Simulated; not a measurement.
C on the 1x1 (0001) surface of hcp Ti, one in a 1x1 cell, energies for each (7.5 Å²). Energies are against an atom of graphite, without zero-point or thermal terms; each row is named by its start.

These are PBE (plane waves to 420 eV, PAW) values and carry that method's errors.

Model: slab of 4 Ti atoms, one a layer, 6.8 Å thick at the start under the adsorbate (thin: gaps and levels are the slab's own), 12x12x1 mesh, Fermi-Dirac 0.1 eV, dipole correction, 2 atoms held, the rest relaxed; each run with such symmetry as its start has; spin where the adsorbate may keep a moment, no spin-orbit, no U, no dispersion correction.

A negative adsorption energy means that the adsorbate is more stable on the surface than in its reference. Starts that drift may end in the same place. Heights count from the host atoms within 0.3 Å of the top one.

```
starting site                                                  E_ads (eV)  height (Å)  nearest host atom (Å)  bonded to  Δ work function (eV)  lateral drift (Å)  moment (μB)
-------------------------------------------------------------  ----------  ----------  ---------------------  ---------  --------------------  -----------------  -----------
top Ti                                                               4.23        1.96                Ti 1.96         Ti                  2.52                0.0          0.9
hollow Ti-Ti-Ti                                                      1.54        0.86                Ti 1.90       3 Ti                  2.36                0.0            –
hollow Ti-Ti-Ti over Ti at depth 2.2 Å                               1.45        0.83                Ti 1.89       3 Ti                  2.15                0.0            –
bridge Ti-Ti (span 2.9 Å) (the adsorbate rearranged the host)        1.45        0.82                Ti 1.89       3 Ti                  2.20                0.8            –
```
